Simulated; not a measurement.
Levels about the gap of amorphous Hf18O41Nb2 (61 atoms in a cell of 768 Å³, 8.77 g/cm³; zone centre alone, so wide bands show as single levels with stretches between that a denser mesh fills), at the geometry that PBE relaxed, where it gives 0.0 GPa on a denser mesh. The participation number counts the atoms over which a state spreads; weights are charges in smoothed Voronoi cells. The levels come from a single point, so bond lengths are those of that geometry. Method of the levels: PBE, scalar-relativistic without spin-orbit coupling. Sampling: the zone centre alone; Fermi-Dirac width 0.02 eV; no spin polarisation. At PBE the levels at both edges of the gap are localised (band-tail or defect states), and the nearest spread-out levels lie 4.1 eV apart at the zone centre.

It comes from a melt-quench run on a machine-learned potential (CHGNet), relaxed afterwards by DFT. O atoms were pushed apart under 1.9 Å during the dynamics, to hinder bonds among them. The hot cell started wider than the set density and was brought back towards it in steps. It is the lowest in DFT energy of 2 quenches. It is a model cell: composition and starting density were chosen by hand, and all elements were melted together. No dispersion term was used. Its density started from a set value of 8.49 and ended at 8.77 g/cm³. The simulated quench (nominally 300 K/ps over its main leg) is rapid and tends to freeze in more defects than a deposited or slowly cooled glass has. Values belong to this one cell and scatter from quench to quench. Volume and shape were free in the relaxation. On a 2×2×2 Γ-centred mesh force components of up to 0.13 eV/Å stay, since the relaxation ran on the zone centre alone.

```csv
"E - E(highest filled), eV",filling,participation number,largest on,weight O,weight Nb,weight Hf
-0.50,filled,18.4,"O, 3 neighbours",0.95,0.01,0.05
-0.45,filled,17.5,"O, 3 neighbours",0.94,0.00,0.05
-0.42,filled,14.0,"O, 2 neighbours",0.94,0.00,0.06
-0.35,filled,11.9,"O, 3 neighbours",0.95,0.00,0.05
-0.29,filled,9.7,"O, 3 neighbours",0.95,0.00,0.05
-0.11,filled,12.2,"O, 3 neighbours",0.94,0.01,0.05
0.00,filled,7.2,"O, 3 neighbours",0.95,0.01,0.05
2.86,empty,4.6,"Nb, 6 neighbours",0.35,0.59,0.07
2.97,empty,4.7,"Nb, 6 neighbours",0.36,0.56,0.08
3.48,empty,3.8,"Nb, 6 neighbours",0.37,0.52,0.11
3.72,empty,10.5,"Nb, 6 neighbours",0.39,0.38,0.23
3.95,empty,11.0,"Nb, 6 neighbours",0.36,0.35,0.28
4.05,empty,20.6,"Nb, 6 neighbours",0.39,0.21,0.39
4.10,empty,24.6,"Hf, 7 neighbours",0.40,0.03,0.56
```

Most localised among these is the empty level at +3.48 eV, on a Nb atom, which has 6 neighbours (O 1.90 Å, O 1.90 Å, O 1.95 Å, O 1.96 Å, O 2.06 Å, O 2.28 Å).
